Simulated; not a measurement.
A set of related cells and their size of the site moment on H.

Cell A: a supercell of 64 sites of C (diamond, Fd-3m) with H off the lattice sites (10 C at 1.55–1.81 Å); an odd number of electrons, k-point mesh 3×3×3.
```xyz
65
Lattice="7.1432 0.0000 0.0000 0.0000 7.1432 0.0000 0.0000 0.0000 7.1432" Properties=species:S:1:pos:R:3 pbc="T T T"
C     -0.0094    -0.0094    -0.0094
C      0.8883     0.8883     0.8883
C     -0.0277     1.7858     1.7858
C      0.8883     2.6833     2.6833
C      1.7858    -0.0277     1.7858
C      2.6833     0.8883     2.6833
C      1.7858     1.7858    -0.0277
C      2.6833     2.6833     0.8883
C      0.0000     0.0000     3.5716
C      0.8910     0.8910     4.4714
C     -0.0029     1.7858     5.3574
C      0.8910     2.6806     6.2435
C      1.7858    -0.0029     5.3574
C      2.6806     0.8910     6.2435
C      1.7858     1.7858     3.5994
C      2.6806     2.6806     4.4714
C      0.0000     3.5716     0.0000
C      0.8910     4.4714     0.8910
C     -0.0029     5.3574     1.7858
C      0.8910     6.2435     2.6806
C      1.7858     3.5994     1.7858
C      2.6806     4.4714     2.6806
C      1.7858     5.3574    -0.0029
C      2.6806     6.2435     0.8910
C     -0.0094     3.5810     3.5810
C      0.8921     4.4661     4.4661
C      0.0008     5.3574     5.3574
C      0.8921     6.2488     6.2488
C      1.7858     3.5746     5.3574
C      2.6795     4.4661     6.2488
C      1.7858     5.3574     3.5746
C      2.6795     6.2488     4.4661
C      3.5716     0.0000     0.0000
C      4.4714     0.8910     0.8910
C      3.5994     1.7858     1.7858
C      4.4714     2.6806     2.6806
C      5.3574    -0.0029     1.7858
C      6.2435     0.8910     2.6806
C      5.3574     1.7858    -0.0029
C      6.2435     2.6806     0.8910
C      3.5810    -0.0094     3.5810
C      4.4661     0.8921     4.4661
C      3.5746     1.7858     5.3574
C      4.4661     2.6795     6.2488
C      5.3574     0.0008     5.3574
C      6.2488     0.8921     6.2488
C      5.3574     1.7858     3.5746
C      6.2488     2.6795     4.4661
C      3.5810     3.5810    -0.0094
C      4.4661     4.4661     0.8921
C      3.5746     5.3574     1.7858
C      4.4661     6.2488     2.6795
C      5.3574     3.5746     1.7858
C      6.2488     4.4661     2.6795
C      5.3574     5.3574     0.0008
C      6.2488     6.2488     0.8921
C      3.5716     3.5716     3.5716
C      4.4645     4.4645     4.4645
C      3.5708     5.3574     5.3574
C      4.4645     6.2504     6.2504
C      5.3574     3.5708     5.3574
C      6.2504     4.4645     6.2504
C      5.3574     5.3574     3.5708
C      6.2504     6.2504     4.4645
H      1.7858     1.7858     1.7858
```

Cell B: a supercell of 64 sites of C (diamond, Fd-3m) with H off the lattice sites (2 C at 1.13 Å); an odd number of electrons, k-point mesh 3×3×3.
```yaml
crystal:
  lattice:
    - [7.14325, 0.00000, 0.00000]
    - [0.00000, 7.14325, 0.00000]
    - [0.00000, 0.00000, 7.14325]
  atoms:
    - { symbol: C, position: [0.97093, 0.97093, 0.97093] }
    - { symbol: C, position: [0.15407, 0.15407, 0.15407] }
    - { symbol: C, position: [0.00460, 0.25657, 0.25657] }
    - { symbol: C, position: [0.12591, 0.38003, 0.38003] }
    - { symbol: C, position: [0.25657, 0.00460, 0.25657] }
    - { symbol: C, position: [0.38003, 0.12591, 0.38003] }
    - { symbol: C, position: [0.25657, 0.25657, 0.00460] }
    - { symbol: C, position: [0.38003, 0.38003, 0.12591] }
    - { symbol: C, position: [0.00000, 0.00000, 0.49938] }
    - { symbol: C, position: [0.12500, 0.12500, 0.62562] }
    - { symbol: C, position: [0.99986, 0.24785, 0.75083] }
    - { symbol: C, position: [0.12514, 0.37417, 0.87715] }
    - { symbol: C, position: [0.24785, 0.99986, 0.75083] }
    - { symbol: C, position: [0.37417, 0.12514, 0.87715] }
    - { symbol: C, position: [0.25129, 0.25129, 0.50280] }
    - { symbol: C, position: [0.37546, 0.37546, 0.62671] }
    - { symbol: C, position: [0.00000, 0.49938, 0.00000] }
    - { symbol: C, position: [0.12500, 0.62562, 0.12500] }
    - { symbol: C, position: [0.99986, 0.75083, 0.24785] }
    - { symbol: C, position: [0.12514, 0.87715, 0.37417] }
    - { symbol: C, position: [0.25129, 0.50280, 0.25129] }
    - { symbol: C, position: [0.37546, 0.62671, 0.37546] }
    - { symbol: C, position: [0.24785, 0.75083, 0.99986] }
    - { symbol: C, position: [0.37417, 0.87715, 0.12514] }
    - { symbol: C, position: [0.00052, 0.50125, 0.50125] }
    - { symbol: C, position: [0.12448, 0.62375, 0.62375] }
    - { symbol: C, position: [0.99909, 0.74497, 0.74497] }
    - { symbol: C, position: [0.12040, 0.86843, 0.86843] }
    - { symbol: C, position: [0.24957, 0.49970, 0.75080] }
    - { symbol: C, position: [0.37420, 0.62530, 0.87543] }
    - { symbol: C, position: [0.24957, 0.75080, 0.49970] }
    - { symbol: C, position: [0.37420, 0.87543, 0.62530] }
    - { symbol: C, position: [0.49938, 0.00000, 0.00000] }
    - { symbol: C, position: [0.62562, 0.12500, 0.12500] }
    - { symbol: C, position: [0.50280, 0.25129, 0.25129] }
    - { symbol: C, position: [0.62671, 0.37546, 0.37546] }
    - { symbol: C, position: [0.75083, 0.99986, 0.24785] }
    - { symbol: C, position: [0.87715, 0.12514, 0.37417] }
    - { symbol: C, position: [0.75083, 0.24785, 0.99986] }
    - { symbol: C, position: [0.87715, 0.37417, 0.12514] }
    - { symbol: C, position: [0.50125, 0.00052, 0.50125] }
    - { symbol: C, position: [0.62375, 0.12448, 0.62375] }
    - { symbol: C, position: [0.49970, 0.24957, 0.75080] }
    - { symbol: C, position: [0.62530, 0.37420, 0.87543] }
    - { symbol: C, position: [0.74497, 0.99909, 0.74497] }
    - { symbol: C, position: [0.86843, 0.12040, 0.86843] }
    - { symbol: C, position: [0.75080, 0.24957, 0.49970] }
    - { symbol: C, position: [0.87543, 0.37420, 0.62530] }
    - { symbol: C, position: [0.50125, 0.50125, 0.00052] }
    - { symbol: C, position: [0.62375, 0.62375, 0.12448] }
    - { symbol: C, position: [0.49970, 0.75080, 0.24957] }
    - { symbol: C, position: [0.62530, 0.87543, 0.37420] }
    - { symbol: C, position: [0.75080, 0.49970, 0.24957] }
    - { symbol: C, position: [0.87543, 0.62530, 0.37420] }
    - { symbol: C, position: [0.74497, 0.74497, 0.99909] }
    - { symbol: C, position: [0.86843, 0.86843, 0.12040] }
    - { symbol: C, position: [0.50032, 0.50032, 0.50032] }
    - { symbol: C, position: [0.62468, 0.62468, 0.62468] }
    - { symbol: C, position: [0.49829, 0.74954, 0.74954] }
    - { symbol: C, position: [0.62220, 0.87371, 0.87371] }
    - { symbol: C, position: [0.74954, 0.49829, 0.74954] }
    - { symbol: C, position: [0.87371, 0.62220, 0.87371] }
    - { symbol: C, position: [0.74954, 0.74954, 0.49829] }
    - { symbol: C, position: [0.87371, 0.87371, 0.62220] }
    - { symbol: H, position: [0.06250, 0.06250, 0.06250] }
```

Plane-wave PAW calculations with the program, its PAW set soft_1, cutoff 420 eV, 500 eV for r2SCAN. The structures are at rest with PBE, within the held lattices; other levels are single points on them. Neutral cells; Fermi-Dirac smearing of at most 0.05 eV in the solids, energies taken to zero width. The lattices are those relaxed with PBE, so at other levels the solids can be strained, which adds to the spread. Larger cells are relaxed from a start prepared with the learned potential CHGNet, on a coarser mesh till forces fall under 0.03 eV/Å, which some starts already meet. No structure search was made; lower ones may exist. Spin states are those reached from the starting moments, not proven ground states. No correction for cell size. A dispersion term ran beside these levels; it doesn't touch the electrons. Spin density integrated in a sphere around each atom; mean over the atoms, with the range where they differ.

Predict the size of the site moment on H (μB) of each cell with r2SCAN.


```
cell  r2SCAN
----  ------
A       0.41
B       0.02
```

With r2SCAN the value of A exceeds that of B by 0.39 μB.

Does the picture change with the functional?


| system | PBE |
|---|---|
| A | 0.38 |
| B | 0.02 |

With PBE the value of A exceeds that of B by 0.36 μB.
